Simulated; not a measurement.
MoS2 on SiC-ML (MoS2 trigonal-prismatic (1H); facing atoms over hollows or bridges; SiC-ML a predicted or substrate-bound sheet, here free; layers strained to one cell), space group P3m1.

```yaml
crystal:
  lattice:
    - [3.09123, 0.00000, 0.00000]
    - [-1.54562, 2.67709, 0.00000]
    - [0.00000, 0.00000, 24.47000]
  atoms:
    - { symbol: Si, position: [0.33333, 0.66667, 0.37232] }
    - { symbol: C, position: [0.66667, 0.33333, 0.37162] }
    - { symbol: S, position: [0.00000, 0.00000, 0.50074] }
    - { symbol: Mo, position: [0.33333, 0.66667, 0.56565] }
    - { symbol: S, position: [0.00000, 0.00000, 0.63062] }
```

Method: PBE+D3(BJ) (plane waves to 420 eV, PAW). No spin–orbit coupling; the runs are not spin-polarised; PBE gaps are too small against experiment. Its k-point mesh 12×12×1, Fermi–Dirac width 0.01 eV. A dipole correction is on.

### Question
List the levels next to the gap at Γ of this cell's own (folded) zone, from the top of the valence band (the table ends after a fixed count of bands, which can cut a degenerate set).

### Answer
| band | E − E_v (eV) |
|---|---|
| v4 | -1.734 |
| v3 | -1.319 |
| v2 | -1.319 |
| v1 | -0.671 |
| c1 | 2.543 |
| c2 | 2.543 |
| c3 | 2.723 |
| c4 | 2.723 |
